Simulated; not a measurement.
Base system: Mn$_{3}$N$_{2}$ (space group I4/mmm, No. 139; ferromagnetic; a cell from a computed database, its experimental status unchecked).

```
Mn3N2
1.0
   -1.39714     1.39714     5.92515
    1.39714    -1.39714     5.92515
    1.39714     1.39714    -5.92515
Mn N
3 2
Direct
  0.67874   0.67874   0.00000
  0.32126   0.32126   0.00000
  0.00000   0.00000   0.00000
  0.84331   0.84331   0.00000
  0.15669   0.15669   0.00000
```

Cartesian axes are those of the cell as printed.

All numbers come from DFT with PBEsol, PAW potentials and a 420 eV plane-wave cutoff, spin-orbit coupling left out.

Now apply this change: every lattice vector is stretched by 1.62 %; the atoms relax in the strained cell.

Task: Predict the stress tensor and what it implies for the stiffness.

Result: Stress of the strained cell less that of the base (GPa, compression positive):
```
  -10.4     0.0     0.0
    0.0   -10.4     0.0
    0.0     0.0   -12.0
```

Then B = −ΔP/(ΔV/V₀) with ΔV/V₀ = 0.0494 gives secant stiffness values (nonlinear terms included at this strain): B (at held cell shape, above the free-shape value) ≈ 221 GPa.

As a check, the harmonic strain energy −½ V₀ Δσ:ε is 15 meV/atom; the computed energy rise is 16 meV/atom.

The magnetic state is the one reached from the starting moments; the real material's order can differ, and small cells can't hold many antiferromagnetic ones. Whether these cells are dynamically stable was not tested.
